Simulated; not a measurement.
Report: WO₃ (Pm-3m), uniaxial stress along [111]

Cell and atoms are relaxed with PBEsol to each stress (compression positive); bands and masses by PBEsol with spin-orbit coupling, rigid bands (plane waves, PAW). Strains are changes of length against the unloaded cell.

```
WO3
1.0
    3.79934     0.00000     0.00000
    0.00000     3.79934     0.00000
    0.00000     0.00000     3.79934
W O
1 3
Direct
  0.00000   0.00000   0.00000
  0.00000   0.00000   0.50000
  0.50000   0.00000   0.00000
  0.00000   0.50000   0.00000
```

```csv
stress (GPa),strain [111] (%),strain [1−10] (%),gap (eV),mean mₑ*
-2.00,1.03,-0.38,0.388,0.27
-1.00,0.52,-0.19,0.392,0.26
0,0,0,0.397,0.26
1.00,-0.52,0.19,0.397,0.26
2.00,-1.05,0.39,0.394,0.27
```

[111] is the direction of the load; [11−2] strains as [1−10]. Masses are conductivity masses at 300 K in electron masses, harmonic means over x, y and z.

Q: From the two loads next to zero, find the Young modulus and the ratio of transverse to axial strain.

A: Between -1.00 and 1.00 GPa the strain along [111] changes by -1.04 % and that along [1−10] by 0.38 %. The modulus is 2.00/0.0104 = 192 GPa and the ratio of the strains 0.37 (PBEsol, atoms relaxed).

Q: How fast does the gap move on either side of zero load?

A: Under tension, (0.388 − 0.397) eV over -2.00 GPa = 5 meV/GPa, or about -0.9 eV per unit strain; under compression, (0.394 − 0.397) eV over 2.00 GPa = -2 meV/GPa, or about 0.3 eV per unit strain. Before rounding, the two slopes part by 6 meV/GPa; gaps are resolved to about 0.01 eV, which allows 10 meV/GPa, so these rows don't tell them apart.

Masses are those of dilute carriers in rigid bands with one relaxation time, without polarons. Third decimals of gaps are kept for the arithmetic. Every relaxation keeps the starting phase (space group R-3m under this load), so a transition, a distortion that breaks the symmetry or fracture can't show.

WO3 (Pm-3m) is not the form stable at room temperature and pressure; it is a metastable, high-pressure, high- or low-temperature or hypothetical form.
